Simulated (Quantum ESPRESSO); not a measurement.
Convergence study of the SCF threshold for BiTeBr (P3m1, 3 atoms in the cell)

```xyz
3
Lattice="4.2967 0.0000 0.0000 -2.1484 3.7211 0.0000 0.0000 0.0000 6.7873" Properties=species:S:1:pos:R:3 pbc="T T T"
Bi     0.0000     0.0000     0.0917
Te     0.0000     2.4807     1.7710
Br     2.1484     1.2403     4.9746
```

Level of theory: PBEsol, SSSP 1.1.2 efficiency (PBE) pseudopotentials (plane waves; Quantum ESPRESSO).

Base settings: ecutwfc = 40 Ry; ecutrho = 320 Ry; occupations = smearing; smearing = fermi-dirac; degauss = 0.000734986 Ry; input_dft = pbesol; potentials = {Bi: Bi_pbe_v1.uspp.F.UPF, Te: Te_pbe_v1.uspp.F.UPF, Br: br_pbe_v1.4.uspp.F.UPF}; K_POINTS = automatic 3 3 2 0 0 0; conv_thr = 1e-09 Ry; mixing_beta = 0.5.

The mesh stays at the base's, so the ladder's end is converged at best in this setting alone.

Only quantities that move along the ladder and can be compared are tabulated; the gap is left out on so coarse a mesh.

The count of work is k-points × plane waves × bands × iterations; it is no time. 

The starting cell comes from a database of computed structures (which also holds hypothetical and non-ambient phases and stackings), without a prior relaxation at this level. Its lattice was rescaled by up to half a per cent. One atom was moved a little off its site on purpose.

| conv_thr | free energy less the last step's (meV/atom) | pressure (GPa) | largest difference of a force vector from the last step's (eV/Å) | count of work / last |
|---|---|---|---|---|
| 0.0073 Ry | 2.01 | -4.72 | 0.805 | 0.27 |
| 0.00073 Ry | 0.43 | 1.36 | 0.220 | 0.33 |
| 7.3e-05 Ry | 0.05 | 0.33 | 0.219 | 0.40 |
| 7.3e-06 Ry | 0.01 | -0.82 | 0.031 | 0.47 |
| 7.3e-07 Ry | 0.00 | -0.49 | 0.004 | 0.53 |
| 7.3e-08 Ry | 0.00 | -0.45 | 0.001 | 0.67 |
| 7.3e-09 Ry | 0.00 | -0.46 | 0.000 | 0.73 |
| 1e-09 Ry | 0.00 | -0.46 | 0.000 | 0.73 |
| 7.3e-12 Ry | 0.00 | -0.46 | 0.000 | 0.87 |
| 7.3e-14 Ry | 0.00 | -0.46 | 0.000 | 1.0 |

Coarsest conv_thr that holds the forces within 0.01 eV/Å of the last step, with all finer ones: 7.3e-07 Ry; the step before is off by 0.031 eV/Å.

Coarsest conv_thr that holds the pressure within 0.5 GPa of the last step, with all finer ones: 7.3e-06 Ry; the step before is off by 0.79 GPa.

Coarsest conv_thr that holds the free energy within 1 meV/atom of the last step, with all finer ones: 0.00073 Ry, at 0.33 of the last step's count of work; the step before is off by 2.0 meV/atom.
